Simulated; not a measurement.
## Response to strain in W

The parent structure is W in the bcc (W type) structure (space group Im-3m, No. 229; a = 3.1838 Å; relaxed with 0.1 eV smearing). Axes: x, y, z lie along the cube axes.

Strains are applied to the cell and any free atomic positions relax; under biaxial strain the out-of-plane vector relaxes too.

Method: DFT with PBE, PAW potentials and a 420 eV plane-wave cutoff, no spin-orbit coupling.

Candidates:
(a) strain tensor (xx, yy, zz, yz, xz, xy) = (+1.64, +2.25, +1.71, −0.62, −0.67, −0.33) %
(b) isotropic strain +3.54 %
(c) biaxial strain +0.31 %, plane normal [110], relaxed out of plane
(d) isotropic strain +2.55 %
(e) biaxial strain −0.99 %, plane normal [001], relaxed out of plane

Notes on the quantities. energy relative to the base: free energy F.

Order them by energy relative to the base, lowest first.

(c) biaxial strain +0.31 %, plane normal [110], relaxed out of plane (+0.5 meV/atom), (e) biaxial strain −0.99 %, plane normal [001], relaxed out of plane (+5.5 meV/atom), (a) strain tensor (xx, yy, zz, yz, xz, xy) = (+1.64, +2.25, +1.71, −0.62, −0.67, −0.33) % (+47 meV/atom), (d) isotropic strain +2.55 % (+82 meV/atom), (b) isotropic strain +3.54 % (+154 meV/atom)

Whether these cells are dynamically stable was not tested. The final runs are not spin-polarised.
